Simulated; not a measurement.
## Response to strain in TiAl

Consider TiAl (space group P4/mmm, No. 123; a = 2.813 Å, c = 4.062 Å; relaxed with 0.1 eV smearing). Axes: x, y, z lie along a, b, c of the conventional cell.

Strains are applied to the cell and any free atomic positions relax.

Computed with r2SCAN, no spin-orbit coupling.

Candidates:
(a) uniaxial strain ε_xx = −1.00 %
(b) uniaxial strain ε_xx = −0.50 %
(c) uniaxial strain ε_xx = −2.50 %
(d) uniaxial strain ε_xx = −1.50 %
(e) uniaxial strain ε_xx = −2.00 %

Notes on the quantities. energy relative to the base: free energy F.

Question: Order them by energy relative to the base, lowest first.

Answer: (b) uniaxial strain ε_xx = −0.50 % (+0.3 meV/atom), (a) uniaxial strain ε_xx = −1.00 % (+1.1 meV/atom), (d) uniaxial strain ε_xx = −1.50 % (+2.5 meV/atom), (e) uniaxial strain ε_xx = −2.00 % (+4.5 meV/atom), (c) uniaxial strain ε_xx = −2.50 % (+7.1 meV/atom)

Stability against distortions was not tested. All final runs are without spin polarisation.
